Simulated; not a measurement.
## By hand: reaction energy

Consider the reaction energy. Reaction: 2 SnO (P4/nmm) → SnO2 (rutile) + Sn (white tin). A negative value means that the right-hand side lies lower.

SnO2 (rutile, P4₂/mnm), 6 atoms in the cell. Conventional cell: a = 4.793 Å, b = 4.793 Å, c = 3.230 Å, α = 90.00°, β = 90.00°, γ = 90.00°.

SnO (P4/nmm), 4 atoms in the cell; metallic (partly filled levels) with PBE. Conventional cell: a = b = 3.837 Å, c = 4.760 Å, α = β = γ = 90.00°.

The program with PAW potentials; structures come from PBE+D3(BJ) relaxations, nuclei static, no net charge. The program runs with its default PAW set. Other levels take these structures. The lattices are those relaxed with PBE+D3(BJ), so at other levels the solids can be strained, which adds to the spread. A dispersion term (D3(BJ), or D4 for r2SCAN) was computed beside these levels and is taken off wherever the name lacks it. Spin-orbit coupling is left out.

Total energies of the cells in eV, at zero smearing width. They compare only within one column; the weights balance every element.

```csv
cell,atoms,weight,r2SCAN,PBEsol
SnO2 (rutile),6,+1,-14352.40157,-14143.05640
Sn (white tin),2,+1,-12077.02965,-11899.56239
SnO (P4/nmm),4,−2,-13214.66718,-13021.41065
```

r2SCAN: (-14352.40157) + (-12077.02965) − 2 × (-13214.66718) = -0.097 eV; dividing by 2 gives -0.05 eV.

PBEsol: (-14143.05640) + (-11899.56239) − 2 × (-13021.41065) = 0.203 eV; dividing by 2 gives 0.10 eV.

What follows from the r2SCAN value: Per mole of the reaction as written, -0.048 eV × 96.485 = -4.6 kJ.
